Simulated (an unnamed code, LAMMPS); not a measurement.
Crystalline Si, 1728 atoms, one frame of classical dynamics at 1000 K, cell scaled from the potential's lattice parameter to the PBE one and held

Cell 32.82 × 32.82 × 32.82 Å, Si1728, 1728 atoms. Prepared with modified Tersoff potential of Kumagai et al. (Si.tersoff.mod) (LAMMPS): 30 ps at 1000 K at fixed volume, last frame. 

The numbers are results of PBE, support functions at accuracy medium on the grid of 420 eV (PAW; the unnamed code), not measurements.

Basis: localised support functions (accuracy medium) on a full density matrix. k-points: zone centre alone; occupations: Fermi-Dirac, 0.086 eV; spin polarisation not allowed. No spin-orbit coupling.

The energy of this one frame (with the electrons' smearing term) over the static perfect crystal, per atom is 0.107 eV/atom and the electronic character of the cell comes out as no gap resolved at this smearing. The coordination (neighbours within 2.752 Å) is 100.0 % 4-fold and the Si-Si bonds, mean ± spread is 2.379 ± 0.088 Å. The bond angles, mean ± spread is 109.3° ± 5.7° and the pressure (static part) is 0.40 GPa. The cost of the final run is around 5 core-hours (rough), 14 SCF iterations, 34 GiB.
